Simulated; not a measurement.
**ZnS under a change: pressure −1 GPa**

Take ZnS in the wurtzite structure (space group P6_3mc, No. 186; a = 3.8451 Å, c = 6.3057 Å) as the base.

Modification: hydrostatic tension (pressure −1 GPa).

The values are results of PBE/PAW, without spin-orbit coupling, earlier PAW set, not measurements. Γ-centred 10×10×5 mesh, Fermi–Dirac width 0.05 eV.

The volume per atom increases by 0.30 Å³ (20.19 Å³ → 20.49 Å³) and the density drops by 0.06 g/cm³ (4.01 g/cm³ → 3.95 g/cm³). The lattice parameter a increases by 0.0195 Å, from 3.845 Å to 3.865 Å and the c/a ratio hardly moves (1.640 against 1.639). The shortest interatomic distance increases by 0.0116 Å (2.357 Å → 2.368 Å) and the enthalpy H = E + PV relative to the base's energy comes out as -0.13 eV/atom. The band gap shrinks by 0.06 eV, from 2.07 eV to 2.01 eV and the gap character is still direct at Γ. The width of the top valence band decreases by 0.048 eV, from 2.03 eV to 1.99 eV and the electron mass (principal values) goes from 0.16, 0.18, 0.18 mₑ (at Γ) to 0.15, 0.18, 0.18 mₑ (at Γ). The valence-band top at Γ (three highest levels, from the VBM) remains 0.00, 0.00, -0.07 eV.

Final structure:

```yaml
crystal:
  lattice:
    - [3.86459, 0.00000, 0.00000]
    - [-1.93230, 3.34684, 0.00000]
    - [0.00000, 0.00000, 6.33532]
  atoms:
    - { symbol: Zn, position: [0.66667, 0.33333, 0.99992] }
    - { symbol: Zn, position: [0.33333, 0.66667, 0.49992] }
    - { symbol: S, position: [0.66667, 0.33333, 0.62528] }
    - { symbol: S, position: [0.33333, 0.66667, 0.12528] }
```

Load acts through the strain it causes; cell and atoms are relaxed under it. Masses are band curvatures over ±0.01 Å⁻¹ around the edge. Stability against distortions was not tested.
